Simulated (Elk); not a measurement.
```
CsI
1.0
    4.57191     0.00000     0.00000
    0.00000     4.57191     0.00000
    0.00000     0.00000     4.57191
Cs I
1 1
Direct
  0.99783   0.99633   0.99970
  0.50217   0.50367   0.50030
```

Method of the run: PBE, all-electron FP-LAPW, Elk's shipped species files, APW+lo basis with extra local orbitals in Elk.

The set-up and first iterations of an Elk log for CsI (P1, 2 atoms in the cell):

```
│ Elk code version 10.2.4 │

All units are atomic (Hartree, Bohr, etc.)

│ Ground-state run starting from atomic densities │

Lattice vectors :
   8.639650209       0.000000000       0.000000000
   0.000000000       8.639650209       0.000000000
   0.000000000       0.000000000       8.639650209

Unit cell volume      :    644.8942120
Brillouin zone volume :   0.3846370596

Muffin-tin inner radius fraction :   0.1000000000E-01

Nuclei treated as point charges

Species :    1 (Cs)
 parameters loaded from : Cs.in
 name : caesium
 nuclear charge    :   -55.00000000
 electronic charge :    55.00000000
 atomic mass :    242271.8144
 muffin-tin radius :    2.800000000
 number of radial points in muffin-tin :    697
 atomic positions (lattice), magnetic fields (Cartesian) :
   1 :   0.00000000  0.00000000  0.00000000    0.00000000  0.00000000  0.00000000

Species :    2 (I)
 parameters loaded from : I.in
 name : iodine
   [... lines left out ...]
Maximum |G+k| for APW functions       :    2.777777778
Maximum (1/2)|G+k|²                   :    3.858024691
Maximum |G| for potential and density :    16.00000000
 potential will be trimmed for |G| > 2 gkmax
Constant for pseudocharge density :   11
Radial integration step length :    4

G-vector grid sizes :     45    45    45
Number of G-vectors :    44473

Maximum angular momentum used for
 APW functions                      :    8
 outer part of muffin-tin           :    6
 inner part of muffin-tin           :    3

Total nuclear charge    :   -108.0000000
Total core charge       :    72.00000000
Total valence charge    :    36.00000000
Total excess charge     :    0.000000000
Total electronic charge :    108.0000000

Effective Wigner radius, rₛ :    1.125447839

Number of empty states         :    8
Total number of valence states :   26
Total number of core states    :   72

Conduction state local-orbitals added automatically
Total number of local-orbitals :  163

Exchange-correlation functional :     20     0     0
 Perdew-Burke-Ernzerhof, Phys. Rev. Lett. 77, 3865 (1996)
 gradient requirement :    1
 generalised gradient approximation (GGA)

Smearing type :    3
 Fermi-Dirac
Smearing width :   0.1837470000E-02
Effective electronic temperature (K) :    580.2271348

Mixing type :    3
 Broyden mixing, J. Phys. A: Math. Gen. 17, L317 (1984)

Kohn-Sham potential initialised from atomic data
│ Self-consistent loop started │
│ Loop number : 1 │
 total energy                :     -14920.0528287
│ Loop number : 2 │
 total energy                :     -14919.9823222
RMS change in Kohn-Sham potential (target) :   0.1030300135     (  0.1000000000E-05)
Absolute change in total energy (target)   :   0.7050650892E-01 (  0.1000000000E-03)
│ Loop number : 3 │
 total energy                :     -14919.4216874
RMS change in Kohn-Sham potential (target) :   0.9681182972E-01 (  0.1000000000E-05)
Absolute change in total energy (target)   :   0.5782613840     (  0.1000000000E-03)
│ Loop number : 4 │
 total energy                :     -14915.5383919
RMS change in Kohn-Sham potential (target) :   0.5773926964E-01 (  0.1000000000E-05)
Absolute change in total energy (target)   :    4.027860886     (  0.1000000000E-03)
│ Loop number : 5 │
 total energy                :     -14911.9996938
RMS change in Kohn-Sham potential (target) :   0.2169934020E-01 (  0.1000000000E-05)
Absolute change in total energy (target)   :    4.545663253     (  0.1000000000E-03)
│ Loop number : 6 │
 total energy                :     -14910.7049870
RMS change in Kohn-Sham potential (target) :   0.8367281235E-02 (  0.1000000000E-05)
Absolute change in total energy (target)   :    2.431122657     (  0.1000000000E-03)
│ Loop number : 7 │
 total energy                :     -14910.6252356
RMS change in Kohn-Sham potential (target) :   0.1330497891E-01 (  0.1000000000E-05)
   [... lines left out ...]
```

Task: How does the run end?

Result: The run ended unconverged after 100 iterations. It gives no final result for the task that was set. The log goes on:

```
 total energy                :     -14910.2031562
RMS change in Kohn-Sham potential (target) :   0.7491090271E-02 (  0.1000000000E-05)
   [... lines left out ...]
RMS change in Kohn-Sham potential (target) :   0.1498613760E-01 (  0.1000000000E-05)
Absolute change in total energy (target)   :   0.2648417443     (  0.1000000000E-03)
│ Loop number : 98 │
 total energy                :     -14910.4671614
RMS change in Kohn-Sham potential (target) :   0.1128303031E-01 (  0.1000000000E-05)
Absolute change in total energy (target)   :   0.3098980340     (  0.1000000000E-03)
│ Loop number : 99 │
 total energy                :     -14926.6212715
RMS change in Kohn-Sham potential (target) :   0.1969345448     (  0.1000000000E-05)
Absolute change in total energy (target)   :    16.07663552     (  0.1000000000E-03)
│ Loop number : 100 │
Reached self-consistent loops maximum

Energies :
 Fermi                       :     0.133368998282
 total energy                :     -14891.2796561

Density of states at Fermi energy :   0.5330167493E-07
 (states/Hartree/unit cell)

Estimated indirect band gap :   0.1380676349
 from k-point     78 to k-point      1
Estimated direct band gap   :   0.1388981112
 at k-point      1

Charges :
 core                        :    72.00000000
 valence                     :    36.00000000
 interstitial                :    4.139057641
 muffin-tins (core leakage)
  species :    1 (Cs)
   atom    1                 :    52.91942031     (  0.1473981528E-04)
  species :    2 (I)
   atom    1                 :    50.94152205     (  0.2008098780E-03)
 total in muffin-tins        :    103.8609424
 total calculated charge     :    107.9942817
 total charge                :    108.0000000
 error                       :   0.5718259946E-02

│ Self-consistent loop stopped │
```

The starting cell comes from a database of computed structures (which also holds hypothetical and non-ambient phases and stackings), without a prior relaxation at this level. Its atoms were displaced at random from the sites of space group no. 221. For this run, on top of that: lattice scaled by 0.98. Spin-orbit coupling is off. Values depend on the basis (sphere radii, cutoffs, local orbitals), which need not be converged.

The run was DFT, PBE, all-electron FP-LAPW, Elk's shipped species files, APW+lo basis with extra local orbitals. Main settings of its input:

- xctype: 20
- rgkmax: 7.5
- swidth: 0.00183747 Ha
- ngridk: 5 5 5
- gmaxvr: 16 1/bohr
- nxlo: 2
- lorbcnd: true
- lmaxi: 3
- maxscl: 100
